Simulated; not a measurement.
Base system: InP in the zinc blende structure (space group F-43m, No. 216; a = 5.960 Å).

(Cell as relaxed with PBE.)

Levels (PAW, earlier PAW set): PBE (420 eV, without spin-orbit coupling); r2SCAN (500 eV, no spin-orbit coupling).

Each level relaxes its own structure.

```csv
base,PBE,r2SCAN
volume per atom,26.46 Å³,25.77 Å³
lattice parameter a,11.262 bohr,11.163 bohr
band gap,0.44 eV,1.02 eV
```

Perturbation: Rh takes the place of P on all its sites; the structure is relaxed again.

```csv
quantity,PBE,r2SCAN
lattice parameter a,11.321 bohr,___
band gap,zero,___
```

### Question
Given the PBE results, estimate those of r2SCAN.

### Answer

- lattice parameter a, r2SCAN: 11.183 bohr
- band gap, r2SCAN: zero

PBE's lattice parameter a lies 0.138 bohr above r2SCAN's (1.2 %); the two agree on the band gap. Neither level is exact; r2SCAN is the comparison here, not a measurement.

Stability against distortions was not tested. As relaxed here, InRh is a hypothetical phase, not in the database extracts checked. The final runs are not spin-polarised.
